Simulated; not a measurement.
Start from Be₂C (space group Fm-3m, No. 225; a = 4.3285 Å). Axes: x, y, z lie along the cube axes.

Method: PBE, spin-orbit coupling left out.

The change: every lattice vector is stretched by 3.00 %; the atoms relax in the strained cell.

Predict the stress tensor and what it implies for the stiffness.

Stress of the strained cell less that of the base (GPa, compression positive):
```
 -15.31    0.00    0.00
   0.00  -15.31    0.00
   0.00    0.00  -15.31
```

Then B = −ΔP/(ΔV/V₀) with ΔV/V₀ = 0.0927 gives secant stiffness values (nonlinear terms included at this strain): B ≈ 165 GPa.

As a check, the harmonic strain energy −½ V₀ Δσ:ε is 29 meV/atom; the computed energy rise is 32 meV/atom.

No phonon test of stability was made.
